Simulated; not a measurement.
**GaN, pressure series**

Take GaN in the wurtzite structure (space group P6_3mc, No. 186; a = 3.183 Å, c = 5.185 Å) as the base.

Cell and atoms are relaxed at each pressure.

Computed with DFT with PBEsol, PAW potentials and a 420 eV plane-wave cutoff, spin-orbit coupling left out.

```json
[
 {"case": "base", "band gap": "1.88 eV", "electron mass": "0.16 mₑ along c, 0.17 mₑ across (at Γ)", "shortest interatomic distance": "1.946 Å"},
 {"case": "pressure −2 GPa", "band gap": "1.80 eV", "electron mass": "0.15 mₑ along c, 0.17 mₑ across (at Γ)", "shortest interatomic distance": "1.953 Å"},
 {"case": "pressure −1 GPa", "band gap": "1.84 eV", "electron mass": "0.15 mₑ along c, 0.17 mₑ across (at Γ)", "shortest interatomic distance": "1.949 Å"},
 {"case": "pressure 0.9 GPa", "band gap": "1.91 eV", "electron mass": "0.16 mₑ along c, 0.18 mₑ across (at Γ)", "shortest interatomic distance": "1.943 Å"},
 {"case": "pressure 2.1 GPa", "band gap": "1.95 eV", "electron mass": "0.16 mₑ along c, 0.18 mₑ across (at Γ)", "shortest interatomic distance": "1.939 Å"},
 {"case": "pressure 4.5 GPa", "band gap": "2.02 eV", "electron mass": "0.17 mₑ along c, 0.18 mₑ across (at Γ)", "shortest interatomic distance": "___"},
 {"case": "pressure 9 GPa", "band gap": "2.16 eV", "electron mass": "0.18 mₑ along c, 0.19 mₑ across (at Γ)", "shortest interatomic distance": "1.918 Å"},
 {"case": "pressure 15 GPa", "band gap": "2.32 eV", "electron mass": "0.19 mₑ along c, 0.21 mₑ across (at Γ)", "shortest interatomic distance": "1.902 Å"},
 {"case": "pressure 22.5 GPa", "band gap": "2.51 eV", "electron mass": "___", "shortest interatomic distance": "1.884 Å"},
 {"case": "pressure 30 GPa", "band gap": "___", "electron mass": "0.21 mₑ along c, 0.23 mₑ across (at Γ)", "shortest interatomic distance": "1.869 Å"}
]
```

Question: Complete the table.

Answer: 
- pressure 4.5 GPa, shortest interatomic distance: 1.931 Å
- pressure 22.5 GPa, electron mass: 0.20 mₑ along c, 0.22 mₑ across (at Γ)
- pressure 30 GPa, band gap: 2.67 eV

Load acts through the strain it causes; cell and atoms are relaxed under it. Effective masses come from finite differences of ±0.01 Å⁻¹. Stability against distortions was not tested. Tetrahedral semiconductors of this kind turn to denser phases somewhere between about 1 and 50 GPa; those were not computed, so compressed cells here can lie past the real transition.
